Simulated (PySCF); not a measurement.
PySCF 2.14.0, HF/def2-svp: Ge(H)3(iBu) (CC(C)[CH2][GeH3]), 17 atoms. The geometry is a generated start, not checked to be a minimum at this level.

- task = energy
- method = hf
- basis = def2-svp
- mol.max_memory = 7000 MB
- mf.init_guess = minao (default)
- mf.DIIS = CDIIS (default)
- mf.diis_space = 8 (default)
- mf.conv_tol = 1e-09 (default)
- basis functions (reference run) = 148

```xyz
17

Ge     1.8662     0.9115    -0.0135
C      0.5501    -0.1130     1.0451
C     -0.7839    -0.4286     0.3709
C     -0.6126    -1.5099    -0.6910
C     -1.3936     0.8275    -0.2410
H      3.1812     0.9105     0.7048
H      2.1277     0.3645    -1.3808
H      1.4788     2.3471    -0.1867
H      0.3670     0.4593     1.9598
H      1.0242    -1.0469     1.3598
H     -1.4722    -0.8094     1.1359
H      0.1143    -1.1930    -1.4355
H     -1.5552    -1.7069    -1.1964
H     -0.2662    -2.4360    -0.2433
H     -0.7954     1.1521    -1.0949
H     -1.4206     1.6356     0.4902
H     -2.4099     0.6357    -0.5834
```
Charge 0, spin multiplicity 1.

The reference run uses exact four-centre integrals. One run each, on a shared machine, so no times are given.

Settings tried, all else as in the reference:
- COSX exchange (sgx_fit, pjs) with fitted J, mf.with_df.grids_level_i = 1, mf.with_df.grids_level_f = 3
- density fitting, auxbasis = def2-universal-jfit
- density fitting, auxbasis = autoaux
- COSX exchange (sgx_fit, pjs) with fitted J, mf.with_df.grids_level_i = 1, mf.with_df.grids_level_f = 1
- density fitting of J alone, exact K
- COSX exchange (sgx_fit, pjs) with fitted J, mf.with_df.grids_level_i = 1, mf.with_df.grids_level_f = 2 (default)
- density fitting

Question: Which settings reproduce the reference to 1.0 meV/atom in energy?

Answer: Within it: density fitting; density fitting, auxbasis = autoaux; density fitting of J alone, exact K; COSX exchange (sgx_fit, pjs) with fitted J, mf.with_df.grids_level_i = 1, mf.with_df.grids_level_f = 3; COSX exchange (sgx_fit, pjs) with fitted J, mf.with_df.grids_level_i = 1, mf.with_df.grids_level_f = 2 (default); COSX exchange (sgx_fit, pjs) with fitted J, mf.with_df.grids_level_i = 1, mf.with_df.grids_level_f = 1. Outside: density fitting, auxbasis = def2-universal-jfit.

```
setting                                                                                                           energy against the reference
----------------------------------------------------------------------------------------------------------------  ----------------------------
density fitting                                                                                                                 +0.14 meV/atom
density fitting, auxbasis = autoaux                                                                                             +0.27 meV/atom
density fitting of J alone, exact K                                                                                             −0.28 meV/atom
COSX exchange (sgx_fit, pjs) with fitted J, mf.with_df.grids_level_i = 1, mf.with_df.grids_level_f = 3                          −0.31 meV/atom
COSX exchange (sgx_fit, pjs) with fitted J, mf.with_df.grids_level_i = 1, mf.with_df.grids_level_f = 2 (default)                −0.31 meV/atom
COSX exchange (sgx_fit, pjs) with fitted J, mf.with_df.grids_level_i = 1, mf.with_df.grids_level_f = 1                          −0.71 meV/atom
density fitting, auxbasis = def2-universal-jfit                                                                                +29000 meV/atom
```

Total energies are compared; such shifts often cancel in part in energy differences. sgx_fit (COSX, pjs=True) fits J as well, so its difference is the sum of the grid's shift in exchange and the fit's in Coulomb. def2-universal-jfit is made for Coulomb alone and misses functions that exchange needs. Also tried and not ranked: density fitting, auxbasis = def2-universal-jkfit (same energy as a listed run); COSX exchange (sgx_fit, pjs) with fitted J, mf.with_df.grids_level_i = 1, mf.with_df.grids_level_f = 4 (cut by our time limit). The tolerance is a choice made for this comparison.
